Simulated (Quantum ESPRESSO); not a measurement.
Do energy and pressure agree? Two volumes of BN (R3m, 2 atoms in the cell)

```yaml
crystal:
  lattice:
    - [0.00000, 1.79846, 1.79846]
    - [1.79846, 0.00000, 1.79846]
    - [1.79846, 1.79846, 0.00000]
  atoms:
    - { symbol: B, position: [0.00803, 0.00803, 0.00803] }
    - { symbol: N, position: [0.25000, 0.25000, 0.25000] }
```

Method: PBE, SSSP 1.1.2 efficiency (PBE) pseudopotentials (plane waves; Quantum ESPRESSO).

Settings: ecutwfc = 108 Ry; ecutrho = 864 Ry; occupations = smearing; smearing = fd; degauss = 0.00147 Ry; potentials = {B: b_pbe_v1.4.uspp.F.UPF, N: N.pbe-n-radius_5.UPF}; K_POINTS = automatic 10 10 10 0 0 0; conv_thr = 1e-08 Ry. This cutoff ends a ladder whose last two steps agree within 1 meV/atom.

The second cell is the first with its lattice scaled by 0.98, at the same fractional positions.

The starting cell has typed, rounded lattice constants, without a prior relaxation at this level. Its lattice was rescaled by up to half a per cent. One atom was moved a little off its site on purpose. Forces in the first cell exceed 1 eV/Å. A gap is left out here, as mesh or smearing make it unsure.

| cell | volume (Å³/atom) | pressure (GPa) | F less the first cell's (meV/atom) |
|---|---|---|---|
| first | 5.8171 | 8.85 | 0.00 |
| second | 5.4750 | 36.05 | ? |

Problem. Estimate the energy of the second cell from the pressures, and the bulk modulus between the two volumes.

Solution. With P = −dF/dV, the trapezoid gives ΔF ≈ −(P₁ + P₂)/2 · ΔV = −(22.450 GPa) · (-0.3421 Å³) = 47.94 meV/atom (1 eV/Å³ = 160.22 GPa). The modulus at fixed fractional positions is B = −ΔP/Δln V = 449 GPa, a mean over the interval; zero pressure lies outside it, so this is not the modulus at equilibrium. P(V) is curved, so the trapezoid lies high by about |ΔV|³·B·(1 + B′)/(12·V̄²) = 1.47 meV/atom for an assumed B′ = 4, which leaves 46.47 meV/atom. The runs gave 46.69 meV/atom, a miss of 0.22 meV/atom. Cases were kept where this miss is small, so the page shows the method and is no test of it.

Left out of this page: 15 runs of the series outside the window shown, repeating another row's setting, or not comparable.
